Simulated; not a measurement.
Take PbTiO3 in the cubic perovskite structure (space group Pm-3m, No. 221; a = 3.919 Å) as the base. Axes: x, y, z lie along the cube axes.

Calculations: PBEsol, PAW, 420 eV (no SOC).

Now apply this change: the cell is stretched by 0.78 % along y with no lateral relaxation; the atoms relax in the strained cell.

Problem. Predict the stress tensor and what it implies for the stiffness.

Solution. Stress of the strained cell less that of the base (GPa, compression positive):
```
  -0.97    0.00    0.00
   0.00   -2.38    0.00
   0.00    0.00   -0.97
```

Then −Δσ_ii/ε with ε = 0.0078 gives relaxed-ion elastic constants: C22 ≈ 305 GPa, C12 ≈ 124 GPa and C23 ≈ 124 GPa.

Stability against distortions was not tested. The final runs are not spin-polarised. Many cubic perovskites are stable only at high temperature; tilts and polar distortions were not tested. This is not the structure that PbTiO3 has at room temperature and ambient pressure.
